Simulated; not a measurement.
Faces of hexagonal (lonsdaleite) Ge in 1x1 cells, as slabs relaxed from ideal cuts; for each face the lowest of the symmetric, stoichiometric cuts and spin starts that were computed. The slabs keep the symmetry of their cuts; real faces may buckle, or reconstruct in larger cells. No spin-orbit coupling, no Hubbard U.

Computed with PBE (plane waves to 420 eV, PAW).

```csv
face,cell area (Å²),outermost plane spacing of the ideal cut (Å),γ unrelaxed (J/m²),γ relaxed (J/m²),"work function, top face (eV)"
(0001),14.28,0.84,1.08,?,4.56
(10-10),27.16,1.17,0.95,0.90,?
(10-11) (2 Ge–Ge bonds formed),30.69,1.43,1.23,0.96,?
(10-12),39.41,1.01,1.31,1.09,4.58
(11-20),47.05,2.03,1.06,1.02,4.77
```

Question: What belongs in the gaps?

Answer: 
- (0001), γ relaxed (J/m²): 1.07
- (10-10), work function, top face (eV): 4.73
- (10-11) (2 Ge–Ge bonds formed), work function, top face (eV): 4.26
